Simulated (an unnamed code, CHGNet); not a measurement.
## How the lattice parameter a of TaN (P-6m2, No. 187, 2 atoms in the cell; start mp-1459; a measured phase of this formula has another space group) moves with the method

No measured value is used here.

```json
[
 {"level (code)": "CHGNet 0.3.0", "value (Å)": "2.937"},
 {"level (code)": "LDA (unnamed code)", "value (Å)": "2.907"},
 {"level (code)": "PBE (unnamed code)", "value (Å)": "2.950"},
 {"level (code)": "PBE-D3(BJ) (unnamed code)", "value (Å)": "2.928"},
 {"level (code)": "r²SCAN0 (unnamed code)", "value (Å)": "…"}
]
```

Problem. What belongs in the gaps?

Solution. 
- r²SCAN0 (unnamed code), value (Å): 2.922

Density-functional levels without +SOC have no spin–orbit coupling. CHGNet 0.3.0, LDA, PBE, PBE-D3(BJ), r²SCAN0: the relaxation could not lower the start's symmetry, so the cell can be a saddle point above a distorted one. K meshes differ between the levels. The unnamed code's density-functional and Hartree–Fock values are scalar-relativistic unless marked +SOC, with PAW data made under PBE.

Machine-learned potentials (CHGNet 0.3.0) are trained on DFT data: a solid inside that data is no test of them.

A start named mp-… is a Materials Project structure, which need not be a measured phase.
